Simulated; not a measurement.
Take PtGe (space group Pnma, No. 62; a = 5.7718 Å, b = 3.7130 Å, c = 6.1288 Å) as the base.

Level of theory: DFT with r2SCAN, PAW potentials and a 500 eV plane-wave cutoff, without spin-orbit coupling.

Before the change:

```
Property           Result
---------------  --------
Band gap             zero
Volume per atom  16.42 Å³
```

Perturbation: full substitution Pt → Mo; the structure is relaxed again.

Tabulated Pauling electronegativity and covalent radius: Pt 2.28, 1.36 Å; Mo 2.16, 1.54 Å.

Task: Predict the new band gap and volume per atom.

Result: The band gap stays zero; the volume per atom shrinks by 0.31 Å³ to 16.11 Å³.

No phonon test of stability was made. As relaxed here, MoGe is a hypothetical phase, not in the database extracts checked. The final runs are not spin-polarised. MoGe changed shape or symmetry markedly on relaxing and may have left the parent's structure type.
